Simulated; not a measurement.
## In2O3 (model structure, started from the Nb2Se3 type, P3m1, No. 156, 5 atoms in the cell): properties by level of theory

```json
[
 {"level (code)": "LDA", "lattice constant a (Å)": "3.237", "lattice parameter c (Å)": "[?]", "cohesive energy (eV/atom)": "[?]", "band gap (eV)": "0.17"},
 {"level (code)": "PBEsol", "lattice constant a (Å)": "3.262", "lattice parameter c (Å)": "7.738", "cohesive energy (eV/atom)": "[?]", "band gap (eV)": "[?]"},
 {"level (code)": "r²SCAN", "lattice constant a (Å)": "3.264", "lattice parameter c (Å)": "12.8 (layers drifted apart; not an equilibrium value)", "cohesive energy (eV/atom)": "4.09", "band gap (eV)": "[?]"},
 {"level (code)": "r²SCAN+rVV10", "lattice constant a (Å)": "3.260", "lattice parameter c (Å)": "7.316", "cohesive energy (eV/atom)": "[?]", "band gap (eV)": "0.56"}
]
```

Q: What belongs in the gaps?

A: 
- LDA, lattice parameter c (Å): 7.240
- LDA, cohesive energy (eV/atom): 5.00
- PBEsol, cohesive energy (eV/atom): 4.40
- PBEsol, band gap (eV): 0.48
- r²SCAN, band gap (eV): 1.37
- r²SCAN+rVV10, cohesive energy (eV/atom): 4.26

Computed values are for a static lattice. Levels without +SOC have no spin–orbit coupling; where heavier elements are present it shifts gaps, mostly down, and can invert bands.  Each level is taken at its own relaxed cell. Under r²SCAN the layers drifted apart, so its c only marks where the relaxation stopped, and its cohesive energy and gap are those of nearly separate layers. Cutoffs differ between the levels. The program's density-functional and Hartree–Fock values are scalar-relativistic unless marked +SOC, with PAW data made under PBE.

The program's density-functional and Hartree–Fock values are scalar-relativistic unless marked +SOC, with PAW data made under PBE.

Free atoms are spin-polarised, in the lowest state found; at levels without +SOC their spin–orbit coupling is left out.

The computed numbers hold no vibrational or temperature effects.

A model structure was made by putting elements into a prototype or built by hand; it is no filed structure, need not be a known phase, and can be a saddle point held by its symmetry.
